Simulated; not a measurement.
## AlN: P on a Al site, symmetric start

Consider a 16-atom supercell of AlN in the zinc blende structure (space group F-43m, No. 216; a = 4.3698 Å) at its relaxed geometry.

One thing is altered: one Al atom is replaced by P, atoms relaxed at fixed cell.

Level of theory: r2SCAN, PAW, cutoff 500 eV, no SOC. Settings: 5×5×5 k-points, 0.01 eV Fermi–Dirac smearing.

| quantity | base | changed | shift |
|---|---|---|---|
| pressure | 0.0 GPa | -1.8 GPa | -1.8 GPa |
| energy gained by relaxation | – | 0.31 eV | – |
| largest displacement of a host atom from its site in the perfect cell | – | 0.18 Å | – |
| mean distance from the defect site to its nearest host atoms | 189 pm | 171 pm | -18 pm |

Other magnetic orders, which the real material may have, were not ruled out. The cell is small, so the values are those of an ordered compound at a high defect concentration; dilute-limit values will differ. A case with no gap was solved on a k-mesh chosen for an insulator, which is coarse for it. The defect started on the symmetric site and kept its symmetry, so it may sit on a saddle. Starting moments died away, wholly or in part, for P on a Al site; another magnetic solution may exist. The defect cell is spin-polarised and ends with 0.0 μB. This is not the structure that AlN has at room temperature and ambient pressure.
